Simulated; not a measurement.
The reference is PtAs2 (space group Pa-3, No. 205; a = 6.058 Å). Axes: x, y, z lie along the cube axes.

Method: plane-wave PAW DFT at the PBE level (unnamed code 420 eV), without spin-orbit coupling, earlier PAW set.

It is then changed as follows: uniaxial strain ε_yy = −1.06 %, all other strain components held at zero; the atoms relax in the strained cell.

Problem. Predict the stress tensor and what it implies for the stiffness.

Solution. Stress of the strained cell less that of the base (GPa, compression positive):
```
   0.66    0.00    0.00
   0.00    3.17    0.00
   0.00    0.00    0.65
```

Then −Δσ_ii/ε with ε = -0.0106 gives relaxed-ion elastic constants: C22 ≈ 299 GPa, C12 ≈ 62 GPa and C23 ≈ 62 GPa.

No phonon test of stability was made.
